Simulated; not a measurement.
```
CELL_PARAMETERS angstrom
      4.06268     0.00000     0.00000
     -2.03134     3.51838     0.00000
      0.00000     0.00000    20.03502
ATOMIC_POSITIONS crystal
  Ge 0.00000 0.00000 0.99980
  Ge 0.00000 0.00000 0.12520
  Ge 0.66667 0.33333 0.16700
  Ge 0.66667 0.33333 0.29111
  Ge 0.33333 0.66667 0.33286
  Ge 0.33333 0.66667 0.45811
  Ge 0.66667 0.33333 0.49997
  Ge 0.66667 0.33333 0.62503
  Ge 0.33333 0.66667 0.66689
  Ge 0.33333 0.66667 0.79214
  Ge 0.66667 0.33333 0.83389
  Ge 0.66667 0.33333 0.95800
```

All values below come from PBE (plane waves to 420 eV, PAW). Scalar-relativistic, without spin–orbit coupling; PBE gaps are too small against experiment. Its k-point mesh 12×12×2, Fermi–Dirac width 0.01 eV.

Question: Which polytype is this, and how does it compare with the cubic form?

Answer: Ge 6H (hchhhc), stacking ACBCBC, hexagonality 67 %, space group P-6m2 (a stacking that need not occur in nature); +11.5 meV/atom against 3C, layer spacing over a = 0.8219 (ideal 0.8165), no gap in PBE (valence and conduction bands overlap by 0.13 eV).
